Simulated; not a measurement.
Start from Mg in the hcp (Mg type) structure (space group P6_3/mmc, No. 194).

```xyz
2
Lattice="3.1862 0.0000 0.0000 -1.5931 2.7593 0.0000 0.0000 0.0000 5.2235" Properties=species:S:1:pos:R:3 pbc="T T T"
Mg     0.0000     1.8395     3.9176
Mg     1.5931     0.9198     1.3059
```

All numbers come from PBE (plane waves to 420 eV, PAW, scalar-relativistic without spin-orbit coupling), earlier PAW set.

For the base:

The volume per atom is 22.96 Å³. The c axis of Mg still depends on the k-mesh (about 5.14 Å on 12 × 12 × 6, 5.22 Å on the 17 × 17 × 9 used here), so the c/a ratio of this cell is not converged.

Now apply this change: every Mg is replaced by Zr, then cell and atoms are relaxed.

Tabulated Pauling electronegativity and covalent radius: Mg 1.31, 1.41 Å; Zr 1.33, 1.75 Å.

**Question.** Estimate the effect on the volume per atom.

**Answer.** The volume per atom grows by 0.44 Å³, from 22.96 Å³ to 23.40 Å³.

Whether these cells are dynamically stable was not tested. The final runs are not spin-polarised.

The program is a first-principles code.
